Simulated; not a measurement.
Take BeSe in the zinc blende structure (space group F-43m, No. 216; a = 5.129 Å) as the base.

Now apply this change: cell and atoms relaxed at a pressure of 0.7 GPa.

Levels (PAW): PBEsol (420 eV, without spin-orbit coupling); r2SCAN (500 eV, no spin-orbit coupling); HSE06 (420 eV, no spin-orbit coupling).

One geometry, relaxed with PBEsol, under each level:

Notes on the quantities. hole mass: degenerate bands, along [100]. Conduction levels: the lists are not complete; HSE06 has no value at L, and the PBEsol and r2SCAN rows leave out Γ, so they don't show a change in the order of L and Γ.

```tsv
level	band gap	lowest conduction level above the VBM at special points	electron mass	hole mass	pressure
PBEsol	2.45 eV	X 2.45 eV; K 3.62 eV; U 3.62 eV; L 4.32 eV	0.83 mₑ along k, 0.26 mₑ across (at X)	0.23, 0.46, 0.46 mₑ (at Γ)	7.0 kbar
r2SCAN	3.06 eV	X 3.06 eV; K 4.24 eV; U 4.24 eV; L 5.01 eV	0.83 mₑ along k, 0.26 mₑ across (at X)	0.25, 0.46, 0.46 mₑ (at Γ)	23.6 kbar
HSE06	3.43 eV	X 3.43 eV; K 4.64 eV; U 4.64 eV; Γ 5.59 eV	–	–	–
```

Single points use the geometry relaxed with PBEsol. Their cutoffs differ, which shifts pressures a little. HSE06 was sampled on its mesh, a few special points and the semilocal edge points, so its gap is an upper bound. Load acts through the strain it causes; cell and atoms are relaxed under it. Masses are band curvatures over ±0.01 Å⁻¹ around the edge. Along k means along the line from Γ to the band edge. No phonon test of stability was made.
